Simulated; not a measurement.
Start from ZnS in the zinc blende structure (space group F-43m, No. 216; a = 5.443 Å). Axes: x, y, z lie along the cube axes.

Structures relaxed with Kohn–Sham DFT with the PBE functional, run with PAW and 420 eV plane waves, without spin-orbit coupling.

Base:

Simulated powder pattern, Cu Kα, λ = 1.54184 Å (kinematic, ideal powder, no thermal factors, no anomalous dispersion; the 14 strongest lines at most, above 2 %, up to 2θ = 90°):

```csv
2θ (°),I/Imax (%),hkl
28.40,100,(111)
32.91,12,(200)
47.23,61,(220)
56.03,41,(311)
58.76,3.1,(222)
69.01,9.2,(400)
76.24,16,(331)
78.60,3.5,(420)
87.87,19,(422)
```

After one change:

Simulated powder pattern, Cu Kα, λ = 1.54184 Å (kinematic, ideal powder, no thermal factors, no anomalous dispersion; the 14 strongest lines at most, above 2 %, up to 2θ = 90°):

| 2θ (°) | I/Imax (%) |
|---|---|
| 28.10 | 100 |
| 28.61 | 33 |
| 32.71 | 16 |
| 46.61 | 42 |
| 47.27 | 40 |
| 55.32 | 14 |
| 55.61 | 28 |
| 56.19 | 13 |
| 68.56 | 12 |
| 75.17 | 11 |
| 76.65 | 5.4 |
| 86.51 | 6.4 |
| 86.99 | 13 |
| 88.43 | 6.1 |

**Question.** What was done to the base?
A. biaxial strain +1.25 %, plane normal [111], relaxed out of plane
B. biaxial strain −2.08 %, plane normal [111], relaxed out of plane
C. biaxial strain −0.83 %, plane normal [111], relaxed out of plane
D. biaxial strain +0.42 %, plane normal [111], relaxed out of plane

**Answer.** A, biaxial strain +1.25 %, plane normal [111], relaxed out of plane. Its volume per atom is 20.52 Å³ against 20.16 Å³, and its space group is R3m (No. 160).

No phonon test of stability was made.
